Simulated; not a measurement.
Seebeck coefficient (μV/K, mean over directions) of n-type SiC (F-43m) against carrier density, PBEsol, rigid bands. Computed gap 1.24 eV; densities at which minority carriers matter at this gap, or further valleys turn the trend, are left out. Conductivity mass 0.30 mₑ (harmonic mean over directions), N_c = 1.4e19 cm⁻³ at 300 K.

```tsv
electron density	300 K	500 K	800 K
1e18 cm⁻³	-442	-509	-570
3e18 cm⁻³	-349	-415	-476
1e19 cm⁻³	-249	-313	-373
3e19 cm⁻³	-164	…	-281
1e20 cm⁻³	-89	-135	-186
3e20 cm⁻³	-46	…	-112
1e21 cm⁻³	-21	-36	-57
```

Task: Complete the blanks.

Result: 
- 3e19 cm⁻³, 500 K: -223
- 3e20 cm⁻³, 500 K: -74

Rigid bands with a gap fixed in temperature, one relaxation time for all states, no polarons or phonon drag, and whether or not such doping can be reached. Spin-orbit coupling is left out.
